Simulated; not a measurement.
**By hand: formation energy of RbAl13 (Pm-3m) from the elements**

Subject: the formation energy of RbAl13 (Pm-3m) from the elements. Reaction: Rb (bcc) + 13 Al (fcc) → RbAl13 (Pm-3m). The sign is products less reactants. The value is per atom of the solid.

RbAl13 (Pm-3m), 14 atoms in the cell; this is a structure built by hand that this text hasn't matched to a measured one. Conventional cell: a = b = c = 6.585 Å, α = β = γ = 90.00°.

The program with PAW potentials; structures come from PBE+D3(BJ) relaxations, nuclei static, no net charge. The program runs with its default PAW set. Other levels take these structures. The lattices are those relaxed with PBE+D3(BJ), so at other levels the solids can be strained. A dispersion term (D3(BJ), or D4 for r2SCAN) was computed beside these levels and is taken off wherever the name lacks it.

Total energies of the cells in eV, at zero smearing width. They compare only within one column; the weights balance every element.

| cell | atoms | weight | PBE |
|---|---|---|---|
| RbAl13 (Pm-3m) | 14 | +1 | -10252.54865 |
| Rb (bcc) | 1 | −1 | -3267.34793 |
| Al (fcc) | 1 | −13 | -537.49609 |

PBE: (-10252.54865) − (-3267.34793) − 13 × (-537.49609) = 2.248 eV; dividing by 14 atoms gives 0.16 eV/atom.

What follows from the PBE value: A formula unit of RbAl13 has 14 atoms, so it forms with 0.1606 × 14 = 2.248 eV, or 216.9 kJ/mol at 96.485 kJ/mol per eV.
